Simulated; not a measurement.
monolayer 1T PtSe2 under biaxial strain, in the program (plane waves at 420 eV, PAW): atoms relaxed with PBE at each strain, HSE06 single points on those structures. Levels are read on the runs' k-meshes (12×12×1 for PBE, only 6×6×1 for HSE06) and count down from the vacuum level; no spin-orbit coupling. Band edges that lie between mesh points are missed, more so on the coarser mesh, so small differences between the two functionals' trends can come from the meshes.

```
PtSe2
1.0
    3.74834     0.00000     0.00000
   -1.87417     3.24616     0.00000
    0.00000     0.00000    22.00000
Pt Se
1 2
Direct
  0.00000   0.00000   0.50000
  0.33333   0.66667   0.55945
  0.66667   0.33333   0.44055
```

```csv
strain (%),"energy cost, PBE (eV a cell)",thickness (Å),"valence edge, PBE (eV)","conduction edge, PBE (eV)","valence edge, HSE06 (eV)","conduction edge, HSE06 (eV)"
-4,0.115,2.79,5.36,4.23,5.80,3.81
-2,0.028,2.70,5.56,4.23,6.02,3.89
+0,0.000,2.62,5.73,4.33,6.20,3.98
+2,0.027,2.53,[?],4.43,[?],4.07
+4,0.106,2.45,5.63,4.54,6.19,4.16
+6,0.230,2.38,5.58,[?],6.10,4.35
```

Problem. Some entries are withheld; supply them.

Solution. 
- +2, valence edge, PBE (eV): 5.70
- +2, valence edge, HSE06 (eV): 6.26
- +6, conduction edge, PBE (eV): 4.65

The program is an electronic-structure code.
